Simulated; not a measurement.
Step 6 of a relaxation of a melt-quenched model of amorphous Zr₂₀O₄₂Sn. It is a model cell: composition and starting density were chosen by hand, and all elements were melted together.

```yaml
crystal:
  lattice:
    - [9.51374, 0.10702, 0.05577]
    - [0.10702, 8.94496, 0.04928]
    - [0.05577, 0.04928, 9.55605]
  atoms:
    - { symbol: Zr, position: [0.52764, 0.92871, 0.01689] }
    - { symbol: Zr, position: [0.25219, 0.42439, 0.65096] }
    - { symbol: Zr, position: [0.13098, 0.62682, 0.32653] }
    - { symbol: Zr, position: [0.09990, 0.39018, 0.03708] }
    - { symbol: Zr, position: [0.56075, 0.34808, 0.48720] }
    - { symbol: Zr, position: [0.72533, 0.00912, 0.75859] }
    - { symbol: Zr, position: [0.36355, 0.06225, 0.60709] }
    - { symbol: Zr, position: [0.04919, 0.98514, 0.45969] }
    - { symbol: Zr, position: [0.73576, 0.22238, 0.11987] }
    - { symbol: Zr, position: [0.75882, 0.61221, 0.88956] }
    - { symbol: Zr, position: [0.17408, 0.93051, 0.06822] }
    - { symbol: Zr, position: [0.82274, 0.67841, 0.52342] }
    - { symbol: Zr, position: [0.08603, 0.78001, 0.74347] }
    - { symbol: Zr, position: [0.72033, 0.03629, 0.41184] }
    - { symbol: Zr, position: [0.42292, 0.54476, 0.14043] }
    - { symbol: Zr, position: [0.46434, 0.84503, 0.33716] }
    - { symbol: Zr, position: [0.31336, 0.21038, 0.26660] }
    - { symbol: Zr, position: [0.45980, 0.71953, 0.72216] }
    - { symbol: Zr, position: [0.90650, 0.33408, 0.71413] }
    - { symbol: Zr, position: [0.93471, 0.35098, 0.36896] }
    - { symbol: O, position: [0.03645, 0.86326, 0.92591] }
    - { symbol: O, position: [0.14620, 0.36948, 0.27456] }
    - { symbol: O, position: [0.66623, 0.70054, 0.68182] }
    - { symbol: O, position: [0.78372, 0.44902, 0.53154] }
    - { symbol: O, position: [0.91566, 0.63464, 0.72611] }
    - { symbol: O, position: [0.86698, 0.15157, 0.82664] }
    - { symbol: O, position: [0.92522, 0.30290, 0.14646] }
    - { symbol: O, position: [0.50770, 0.95417, 0.75479] }
    - { symbol: O, position: [0.24791, 0.63728, 0.74255] }
    - { symbol: O, position: [0.16719, 0.97837, 0.66354] }
    - { symbol: O, position: [0.19676, 0.58656, 0.10955] }
    - { symbol: O, position: [0.46262, 0.37712, 0.29138] }
    - { symbol: O, position: [0.46186, 0.51132, 0.60542] }
    - { symbol: O, position: [0.60771, 0.14032, 0.94547] }
    - { symbol: O, position: [0.97172, 0.21174, 0.54445] }
    - { symbol: O, position: [0.16496, 0.15138, 0.09045] }
    - { symbol: O, position: [0.67079, 0.80644, 0.40676] }
    - { symbol: O, position: [0.53771, 0.74072, 0.14972] }
    - { symbol: O, position: [0.11357, 0.84584, 0.25946] }
    - { symbol: O, position: [0.39318, 0.83301, 0.54302] }
    - { symbol: O, position: [0.49744, 0.06994, 0.41440] }
    - { symbol: O, position: [0.91708, 0.57818, 0.32843] }
    - { symbol: O, position: [0.37982, 0.24902, 0.75601] }
    - { symbol: O, position: [0.70988, 0.40729, 0.79960] }
    - { symbol: O, position: [0.34779, 0.35337, 0.03939] }
    - { symbol: O, position: [0.33879, 0.85743, 0.94344] }
    - { symbol: O, position: [0.34472, 0.27829, 0.50340] }
    - { symbol: O, position: [0.84042, 0.93334, 0.58650] }
    - { symbol: O, position: [0.10244, 0.35833, 0.80822] }
    - { symbol: O, position: [0.92733, 0.52456, 0.97637] }
    - { symbol: O, position: [0.49967, 0.58293, 0.90331] }
    - { symbol: O, position: [0.37819, 0.99313, 0.17825] }
    - { symbol: O, position: [0.71268, 0.84385, 0.92068] }
    - { symbol: O, position: [0.65468, 0.16752, 0.60017] }
    - { symbol: O, position: [0.71985, 0.27311, 0.33524] }
    - { symbol: O, position: [0.91079, 0.06236, 0.32052] }
    - { symbol: O, position: [0.10068, 0.47327, 0.51666] }
    - { symbol: O, position: [0.34935, 0.64886, 0.32877] }
    - { symbol: O, position: [0.65781, 0.02336, 0.19101] }
    - { symbol: O, position: [0.62906, 0.41333, 0.07341] }
    - { symbol: O, position: [0.04030, 0.75963, 0.51050] }
    - { symbol: O, position: [0.23242, 0.06288, 0.40942] }
    - { symbol: Sn, position: [0.51541, 0.34529, 0.89039] }
```

These are PBE, scalar-relativistic without spin-orbit coupling (plane waves to 420 eV, PAW) values and carry that method's errors. Sampling: the zone centre alone; Fermi-Dirac width 0.02 eV; no spin polarisation.

Predict the force on each atom.


```
atom     Fx     Fy     Fz
----  -----  -----  -----
Zr1   -0.23  -0.04   0.03
Zr2   -0.10  -0.02   0.08
Zr3   -0.09   0.08  -0.09
Zr4   -0.03  -0.02  -0.03
Zr5   -0.04   0.04   0.06
Zr6    0.07   0.07   0.05
Zr7   -0.01  -0.12  -0.07
Zr8    0.03  -0.02  -0.09
Zr9    0.02   0.08  -0.07
Zr10   0.03  -0.16   0.01
Zr11  -0.04   0.02   0.06
Zr12   0.07   0.00   0.06
Zr13   0.00   0.01   0.05
Zr14   0.09   0.02  -0.09
Zr15   0.03   0.17  -0.16
Zr16  -0.08  -0.07   0.01
Zr17  -0.06  -0.05  -0.06
Zr18   0.00   0.15   0.07
Zr19   0.07   0.10   0.16
Zr20   0.01  -0.07   0.01
O21    0.01  -0.05  -0.10
O22   -0.01  -0.02   0.00
O23    0.02   0.04   0.01
O24    0.02   0.04  -0.01
O25   -0.04   0.01  -0.01
O26   -0.13  -0.07   0.00
O27   -0.07  -0.07   0.10
O28   -0.02   0.06  -0.03
O29   -0.02  -0.01  -0.02
O30   -0.04  -0.04   0.01
O31    0.05  -0.02   0.03
O32    0.09  -0.05   0.07
O33    0.04  -0.07  -0.03
O34   -0.04  -0.02  -0.03
O35    0.05  -0.05  -0.16
O36   -0.04  -0.02   0.03
O37    0.01   0.05   0.01
O38   -0.05  -0.04   0.01
O39   -0.03   0.00   0.09
O40    0.00   0.05  -0.04
O41    0.01  -0.02  -0.02
O42    0.03   0.00   0.01
O43    0.26   0.10   0.26
O44   -0.02   0.04   0.00
O45    0.06  -0.02  -0.09
O46    0.17  -0.02   0.01
O47    0.01  -0.01   0.07
O48   -0.02  -0.02  -0.06
O49    0.04   0.06  -0.11
O50    0.00   0.04  -0.04
O51   -0.03  -0.02   0.02
O52    0.06  -0.02   0.08
O53   -0.01   0.02   0.00
O54   -0.02   0.02  -0.01
O55   -0.04   0.00  -0.01
O56   -0.11   0.00   0.09
O57    0.09   0.00   0.08
O58    0.08   0.08  -0.01
O59    0.04  -0.05   0.00
O60   -0.04  -0.03  -0.06
O61   -0.03   0.02   0.02
O62    0.07   0.01  -0.03
Sn63  -0.08  -0.05  -0.10
```
(forces in eV/Å)
